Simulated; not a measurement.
Start of a relaxation of (Zr,Si)O2 alloy cell Zr13O32Si3 (monoclinic (baddeleyite) start), prepared with a machine-learned potential:

```
CELL_PARAMETERS angstrom
     10.31792    -0.08402    -1.74232
     -0.10096    10.14450    -0.07613
     -0.00691    -0.03920     5.44383
ATOMIC_POSITIONS crystal
  Si 0.10249 0.23160 0.70704
  Zr 0.13485 0.73366 0.69633
  Zr 0.63696 0.21033 0.71130
  Zr 0.63007 0.72307 0.69684
  Si 0.37549 0.29088 0.29043
  Zr 0.36325 0.77344 0.28583
  Zr 0.85194 0.26546 0.30229
  Zr 0.85827 0.78140 0.27271
  Zr 0.34771 0.46309 0.74364
  Zr 0.36161 0.98632 0.80956
  Zr 0.85584 0.47773 0.78751
  Zr 0.88009 0.99048 0.81548
  Zr 0.15152 0.04426 0.25895
  Zr 0.12910 0.52241 0.18114
  Si 0.62277 0.01190 0.19563
  Zr 0.62932 0.51213 0.19214
  O  0.05123 0.12720 0.91026
  O  0.02105 0.60179 0.85070
  O  0.54135 0.07920 0.89843
  O  0.52492 0.57114 0.83590
  O  0.45327 0.37878 0.10502
  O  0.48523 0.90392 0.14010
  O  0.96207 0.40792 0.13893
  O  0.98331 0.92282 0.15387
  O  0.46036 0.31254 0.58094
  O  0.46668 0.84039 0.64030
  O  0.97140 0.34527 0.64311
  O  0.96982 0.85409 0.62990
  O  0.03343 0.17176 0.40755
  O  0.02954 0.66485 0.34793
  O  0.57492 0.12548 0.37587
  O  0.52117 0.64746 0.34360
  O  0.19678 0.35794 0.85565
  O  0.23076 0.88203 0.98983
  O  0.72193 0.36057 0.97396
  O  0.74685 0.85770 0.92190
  O  0.31831 0.14659 0.17534
  O  0.27136 0.62264 0.99884
  O  0.76192 0.09799 0.09876
  O  0.76463 0.61938 0.02545
  O  0.23604 0.13115 0.64547
  O  0.26556 0.62111 0.50980
  O  0.81026 0.14855 0.61942
  O  0.77071 0.63188 0.51626
  O  0.25457 0.38092 0.36604
  O  0.23397 0.88550 0.48286
  O  0.71915 0.38066 0.47188
  O  0.71617 0.90261 0.39927
```

The numbers are results of PBE (plane waves to 420 eV, PAW), not measurements. Spin–orbit coupling is left out. Its k-point mesh 2×2×4, Fermi–Dirac width 0.01 eV.

Held fixed: nothing of the cell; free forces relaxed under 0.03 eV/Å.

What does it relax into, and how much energy is released?

The energy falls by 0.229 eV, and the end has space group P1.

```
CELL_PARAMETERS angstrom
     10.28355    -0.11640    -1.77271
     -0.12956    10.05937    -0.05619
     -0.02354    -0.02835     5.43896
ATOMIC_POSITIONS crystal
  Si 0.10286 0.23160 0.70577
  Zr 0.13473 0.73126 0.70050
  Zr 0.63904 0.21014 0.71834
  Zr 0.62811 0.72256 0.70021
  Si 0.37697 0.29011 0.29075
  Zr 0.36356 0.77263 0.28236
  Zr 0.85169 0.26702 0.30069
  Zr 0.85971 0.78335 0.26584
  Zr 0.35057 0.46147 0.74300
  Zr 0.36240 0.98397 0.80292
  Zr 0.85607 0.47776 0.78663
  Zr 0.88361 0.98852 0.80441
  Zr 0.15070 0.04563 0.26366
  Zr 0.12731 0.52346 0.18752
  Si 0.62200 0.01338 0.19562
  Zr 0.63096 0.51503 0.19994
  O  0.05147 0.12938 0.91393
  O  0.01729 0.60662 0.86135
  O  0.53691 0.08402 0.90586
  O  0.52255 0.57721 0.84883
  O  0.45527 0.37680 0.10336
  O  0.48840 0.89812 0.13382
  O  0.96388 0.40166 0.12929
  O  0.98529 0.91929 0.14190
  O  0.46366 0.31651 0.58113
  O  0.46885 0.84381 0.63145
  O  0.97315 0.34964 0.63822
  O  0.97498 0.85859 0.61929
  O  0.02820 0.16588 0.41468
  O  0.02537 0.65870 0.35778
  O  0.57089 0.11955 0.38695
  O  0.51703 0.64170 0.35371
  O  0.19951 0.35833 0.84870
  O  0.23440 0.88036 0.98261
  O  0.72098 0.36421 0.97345
  O  0.74824 0.86120 0.91290
  O  0.31619 0.14470 0.18012
  O  0.26811 0.62198 0.00704
  O  0.75911 0.10345 0.09718
  O  0.76405 0.62179 0.02597
  O  0.23631 0.12960 0.64368
  O  0.26435 0.62035 0.51664
  O  0.80766 0.14971 0.62517
  O  0.76688 0.63180 0.51725
  O  0.25494 0.38010 0.36451
  O  0.23391 0.88442 0.47479
  O  0.72176 0.37968 0.47110
  O  0.72009 0.90296 0.38920
```
